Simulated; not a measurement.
Structure of amorphous germanium telluride (Ge16Te32) (periodic cell): The frame is taken from the quench, at a set temperature of 300 K (mean kinetic temperature of the stretch 305 K), run with the CHGNet potential and a short-range wall. The volume is set by the preparation, not predicted. It is a model cell: composition and starting density were chosen by hand, and all elements were melted together. Levels lie close to the Fermi energy in this frame, and no moments were tried. The stretch lasted under a few ps.

```
CELL_PARAMETERS angstrom
     11.53635     0.00000     0.00000
      0.00000    11.53635     0.00000
      0.00000     0.00000    11.53635
ATOMIC_POSITIONS crystal
  Ge 0.80864 0.32473 0.49365
  Ge 0.08135 0.73301 0.00673
  Ge 0.39079 0.00132 0.82819
  Ge 0.77236 0.79358 0.03846
  Ge 0.42589 0.34833 0.72199
  Ge 0.69334 0.04224 0.28077
  Ge 0.52977 0.66966 0.78215
  Ge 0.10747 0.41600 0.92125
  Ge 0.16637 0.94613 0.30288
  Ge 0.10475 0.32167 0.60729
  Ge 0.28681 0.17491 0.14273
  Ge 0.93168 0.92928 0.70554
  Ge 0.06304 0.34972 0.24102
  Ge 0.21837 0.65489 0.65594
  Ge 0.61121 0.00664 0.57445
  Ge 0.58240 0.60036 0.29524
  Te 0.41662 0.77098 0.57339
  Te 0.73110 0.85385 0.44557
  Te 0.88732 0.32907 0.03408
  Te 0.98503 0.81915 0.24736
  Te 0.65113 0.47376 0.74948
  Te 0.16909 0.56594 0.12474
  Te 0.57912 0.88494 0.16754
  Te 0.60926 0.90063 0.81191
  Te 0.91787 0.35184 0.71968
  Te 0.31541 0.46914 0.54013
  Te 0.09973 0.18147 0.97166
  Te 0.95123 0.94607 0.93066
  Te 0.53745 0.60198 0.01737
  Te 0.24846 0.19305 0.37529
  Te 0.87702 0.72487 0.60512
  Te 0.35841 0.59799 0.32689
  Te 0.98046 0.48221 0.42815
  Te 0.51209 0.22214 0.09678
  Te 0.35164 0.44914 0.93979
  Te 0.94740 0.11808 0.57257
  Te 0.92337 0.15994 0.24867
  Te 0.57880 0.20513 0.42359
  Te 0.26029 0.16815 0.70793
  Te 0.84048 0.63199 0.23634
  Te 0.33475 0.94662 0.12070
  Te 0.65870 0.52449 0.50812
  Te 0.89650 0.66319 0.88194
  Te 0.26556 0.78677 0.85693
  Te 0.41164 0.99413 0.45304
  Te 0.11455 0.83582 0.53031
  Te 0.64916 0.42708 0.16649
  Te 0.59787 0.15436 0.78033
```

The numbers are results of PBE-D3(BJ), scalar-relativistic without spin-orbit coupling, PAW (unnamed code default set, large-core Te) (plane waves to 420 eV), not measurements. Sampling: one k-point at (1/4, 1/4, 1/4); Fermi-Dirac width 0.05 eV; no spin polarisation. One k-point is coarse where levels lie close to the Fermi energy, as here: forces can move by some tenths of an eV/Å on a denser mesh.

**Question.** What static pressure (without the ions' kinetic part) does the frame have on this sampling and cutoff?

**Answer.** 0.29 GPa

**Question.** Which atoms bear the largest forces, and how large is the r.m.s. force component?

**Answer.** Te25 (1.73 eV/Å along [-0.71, 0.18, 0.68]), Ge10 (1.43 eV/Å along [0.60, -0.01, -0.80]), Te22 (1.30 eV/Å along [0.11, -0.87, 0.47]), Te40 (1.23 eV/Å along [-0.40, -0.91, -0.13]), Ge2 (1.19 eV/Å along [-0.18, 0.95, -0.25]), Te24 (1.16 eV/Å along [0.55, -0.83, 0.12]), Ge6 (1.13 eV/Å along [0.37, 0.76, 0.53]), Te43 (1.11 eV/Å along [0.22, -0.92, -0.32]). The r.m.s. component is 0.44 eV/Å.
